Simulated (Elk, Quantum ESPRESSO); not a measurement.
## Er (P6_3/mmc, 4 atoms in the cell) computed with different codes at matched settings

Self-consistent single point.

```
CELL_PARAMETERS angstrom
      3.49587     0.00000     0.00000
     -1.74794     3.02751     0.00000
      0.00000     0.00000    11.24798
ATOMIC_POSITIONS crystal
  Er 0.00000 0.00000 0.00000
  Er 0.00000 0.00000 0.50000
  Er 0.33333 0.66667 0.25000
  Er 0.66667 0.33333 0.75000
```
Moments meant for the start (each program seeds them in its own way; μB, in the order of the atoms Er Er Er Er): 3.0 3.0 3.0 3.0.

All programs got the same cell, k-point mesh and kind of occupations, and the same starting moments (in Elk's words: spinpol = true; swidth = 0.00499791 Ha); potentials, basis and cutoffs are each program's usual ones.

```
code                                                                              model  size of the net moment (μB/atom)      cutoff
----------------  ---------------------------------------------------------------------  --------------------------------  ----------
Elk               PBE, all-electron FP-LAPW, Elk's shipped species files, LAPW+lo basis                              2.54  rgkmax 7.5
Quantum ESPRESSO                      PBE, SSSP 1.1.2 efficiency (PBE) pseudopotentials                              2.67       50 Ry
```

The spread over the programs that give each value: size of the net moment within 0.13 μB/atom.

The starting cell was generated: these elements placed on a structure prototype, without a prior relaxation; it need not be a known phase or ordering of this composition. Its lattice was rescaled by a random factor within 2.5 % of one. On Elk's run: Spin-orbit coupling is off. The magnetic order is the one reached from the typed start; others were not searched systematically. With U or open f shells several self-consistent states can exist. The f electrons are in the valence without U or exact exchange, which can misplace them near the Fermi level. Spin-orbit terms, which matter for f shells, are left out. Values depend on the basis (sphere radii, cutoffs, local orbitals), which need not be converged.

Q: Why do the programs differ, and what cannot be compared?

A: Differences of this kind can come from the potentials, where these differ, and from what each basis and cutoff leave unconverged. The zero of total energies and Fermi levels follows the potentials and each program's conventions, so they are not compared here. Elk treats all electrons, but the usual bases taken here (sphere radii, linearisation, local orbitals, empty states) were not tested for convergence, so the values are no reference for the others. Site moments depend on each program's spheres or projections; the total moment of the cell does not.

Left out of this page: the unnamed code and GPAW (stopped by limits of time or memory); FLEUR (failed or unconverged).
